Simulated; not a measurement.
A stack in vacuum: Rh-slab (3×3) on Ti-slab (√7×√7), started at antiparallel, shifted by (2/3,1/3) (layers strained to one cell); the local minimum reached from a spacing of 2.7 Å, and another start can end elsewhere.

Calculation: PBE+D3(BJ) (plane waves to 420 eV, PAW). Scalar-relativistic, without spin–orbit coupling; the runs are not spin-polarised. Its k-point mesh 5×5×1, Fermi–Dirac width 0.05 eV. A dipole correction is on.

Task: Predict its spacing and binding.

Result: 
| Property | Result |
|---|---|
| gap between facing atomic planes | 1.99 Å |
| step of the vacuum level across the stack (top less bottom) | +0.69 eV |
| in-plane strain of Rh-slab against the same thin slab relaxed alone | -4.5 % |
| interaction energy of the frozen layers | -433.5 meV/Å² |
| interaction energy without the D3 term at this geometry | -323.8 meV/Å² |
| work functions of the lower and upper faces | 4.50 and 5.20 eV |
